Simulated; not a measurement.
MgTe (P6_3mc), r2SCAN with spin-orbit coupling, rigid bands: N_c = 2.30e18 cm⁻³ at 300 K and an electron conductivity mass of 0.186 mₑ along z (a = (4.58, 0.00, 0.00) Å; b = (-2.29, 3.96, 0.00) Å; c = (0.00, 0.00, 7.46) Å).

For 1e16 electrons per cm³ at 300 K, place the Fermi level, estimate the Seebeck coefficient of a parabolic band with constant τ, and give mobility and conductivity for τ = 5 fs.

The level lies k_BT ln(N_c/n) = 0.141 eV below the conduction-band minimum. S ≈ −(k_B/e)[ln(N_c/n) + 5/2] = -684 μV/K, against -678 μV/K from the full bands (mean over directions). μ = eτ/m = 47.3 cm²/(V·s) and σ = neμ = 0.0758 S/cm. τ is assumed, not computed.

Band transport and this doping are assumed; polarons and phonon drag are left out.
